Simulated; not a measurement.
Start of a relaxation of (PbSe)7/(PbTe)7 rock salt (110) superlattice on PbSe:

```xyz
28
Lattice="4.3973 0.0000 0.0000 0.0000 6.2146 0.0000 0.0000 0.0000 32.2560" Properties=species:S:1:pos:R:3 pbc="T T T"
Pb     0.0000     0.0000     0.0000
Se     0.0000     3.1073     0.0000
Pb     2.1987     3.1073     2.1987
Se     2.1987     0.0000     2.1987
Pb     0.0000     0.0000     4.3973
Se     0.0000     3.1073     4.3973
Pb     2.1987     3.1073     6.5960
Se     2.1987     0.0000     6.5960
Pb     0.0000     0.0000     8.7947
Se     0.0000     3.1073     8.7947
Pb     2.1987     3.1073    10.9933
Se     2.1987     0.0000    10.9933
Pb     0.0000     0.0000    13.1920
Se     0.0000     3.1073    13.1920
Pb     2.1987     3.1073    15.4960
Te     2.1987     0.0000    15.4960
Pb     0.0000     0.0000    17.9053
Te     0.0000     3.1073    17.9053
Pb     2.1987     3.1073    20.3147
Te     2.1987     0.0000    20.3147
Pb     0.0000     0.0000    22.7240
Te     0.0000     3.1073    22.7240
Pb     2.1987     3.1073    25.1333
Te     2.1987     0.0000    25.1333
Pb     0.0000     0.0000    27.5427
Te     0.0000     3.1073    27.5427
Pb     2.1987     3.1073    29.9520
Te     2.1987     0.0000    29.9520
```

Calculation: PBE (plane waves to 420 eV, PAW). Scalar-relativistic, without spin–orbit coupling. Its k-point mesh 7×5×1, Fermi–Dirac width 0.01 eV.

Held fixed: cell quantities a, b, angles; free forces relaxed under 0.02 eV/Å.

What does it relax into, and how much energy is released?

The energy falls by 0.053 eV, and the end has space group Pmmm, which the start had and the run cannot lower.

```xyz
28
Lattice="4.3973 0.0000 0.0000 0.0000 6.2146 0.0000 0.0000 0.0000 32.2786" Properties=species:S:1:pos:R:3 pbc="T T T"
Pb     0.0000     0.0000     0.0604
Se     0.0000     3.1073    -0.0185
Pb     2.1987     3.1073     2.1856
Se     2.1987     0.0000     2.2227
Pb     0.0000     0.0000     4.4154
Se     0.0000     3.1073     4.3952
Pb     2.1987     3.1073     6.6006
Se     2.1987     0.0000     6.6006
Pb     0.0000     0.0000     8.7858
Se     0.0000     3.1073     8.8061
Pb     2.1987     3.1073    11.0156
Se     2.1987     0.0000    10.9786
Pb     0.0000     0.0000    13.1409
Se     0.0000     3.1073    13.2198
Pb     2.1987     3.1073    15.4356
Te     2.1987     0.0000    15.5472
Pb     0.0000     0.0000    17.9418
Te     0.0000     3.1073    17.8807
Pb     2.1987     3.1073    20.3107
Te     2.1987     0.0000    20.3399
Pb     0.0000     0.0000    22.7399
Te     0.0000     3.1073    22.7399
Pb     2.1987     3.1073    25.1691
Te     2.1987     0.0000    25.1399
Pb     0.0000     0.0000    27.5380
Te     0.0000     3.1073    27.5992
Pb     2.1987     3.1073    30.0443
Te     2.1987     0.0000    29.9326
```
